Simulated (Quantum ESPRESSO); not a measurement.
Quantum ESPRESSO run on SiS₂ (Ibam, 6 atoms in the cell): self-consistent single point.

Method of the run: revPBE, PseudoDojo standard norm-conserving (PBE) pseudopotentials (plane waves; Quantum ESPRESSO).

```xyz
6
Lattice="2.8868 4.9311 2.7860 -2.8868 4.9311 2.7860 -2.8868 -4.9311 2.7860" Properties=species:S:1:pos:R:3 pbc="T T T"
Si     0.0000     0.0000     4.1790
Si     0.0000     0.0000     1.3930
S     -1.7237    -3.7945     2.7860
S     -1.1630    -1.1366     0.0000
S     -1.7237    -6.0677     0.0000
S     -1.1630     1.1366     2.7860
```

Reference input (self-consistent single point, DFT, revPBE, plane waves, PseudoDojo standard norm-conserving (PBE) pseudopotentials): ecutwfc = 60 Ry; occupations = fixed; input_dft = revpbe; potentials = {Si: Si.upf, S: S.upf}; K_POINTS = automatic 6 6 6 0 0 0; nbnd = 20; conv_thr = 1e-09 Ry; mixing_beta = 0.3. This run's input differs from it in these lines:

```diff
@@ -21,3 +21,3 @@
 &electrons
-  conv_thr = 1.0d-9
+  conv_thr = 1.0d-4
   mixing_beta = 0.3
```

Log, with long lists cut:

```
     Self-consistent Calculation

     iteration #  1     ecut=    60.00 Ry     beta= 0.30

     Threshold (ethr) on eigenvalues was too large:
     Diagonalizing with lowered threshold

     total energy              =    -105.32198025 Ry
     estimated scf accuracy    <       0.23426927 Ry

     iteration #  2     ecut=    60.00 Ry     beta= 0.30

     total energy              =    -105.30765500 Ry
     estimated scf accuracy    <       0.07278648 Ry

     iteration #  3     ecut=    60.00 Ry     beta= 0.30

     total energy              =    -105.31967090 Ry
     estimated scf accuracy    <       0.00534237 Ry

     iteration #  4     ecut=    60.00 Ry     beta= 0.30

     total energy              =    -105.32011018 Ry
     estimated scf accuracy    <       0.00168245 Ry

     iteration #  5     ecut=    60.00 Ry     beta= 0.30
     End of self-consistent calculation

     highest occupied, lowest unoccupied level (ev):     2.3070    5.3324

!    total energy              =    -105.32021872 Ry
     estimated scf accuracy    <       0.00008418 Ry

     convergence has been achieved in   5 iterations

     Forces acting on atoms (cartesian axes, Ry/au):

     atom    1 type  1   force =     0.00000000    0.00000000    0.00000000
     atom    2 type  1   force =     0.00000000    0.00000000    0.00000000
     atom    3 type  2   force =     0.00242459    0.00239233    0.00000000
     atom    4 type  2   force =    -0.00242459   -0.00239233    0.00000000
     atom    5 type  2   force =     0.00242459   -0.00239233   -0.00000000
     atom    6 type  2   force =    -0.00242459    0.00239233    0.00000000

     Total force =     0.006812     Total SCF correction =     0.013044
     SCF correction compared to forces is large: reduce conv_thr to get better values

          total   stress  (Ry/bohr**3)                   (kbar)     P=       20.84
   0.00014090   0.00000000  -0.00000000           20.73        0.00       -0.00
  -0.00000000   0.00015284   0.00000000           -0.00       22.48        0.00
   0.00000000   0.00000000   0.00013129            0.00        0.00       19.31

   JOB DONE.
```

The run converged in 5 iterations. Against the reference run the free energy stays essentially unchanged (within 1 meV/atom), the pressure goes from 1.88 to 2.08 GPa, the largest force goes from 0.092 to 0.088 eV/Å and the gap on the mesh hardly changes (3.018 to 3.025 eV). The full log also holds: “SCF correction compared to forces is large: reduce conv_thr to get better values”.

The starting cell comes from a database of computed structures (which also holds hypothetical and non-ambient phases and stackings), without a prior relaxation at this level. Its lattice was rescaled by a random factor within 2.5 % of one.

Cost on one core of a shared machine: roughly 2 min.
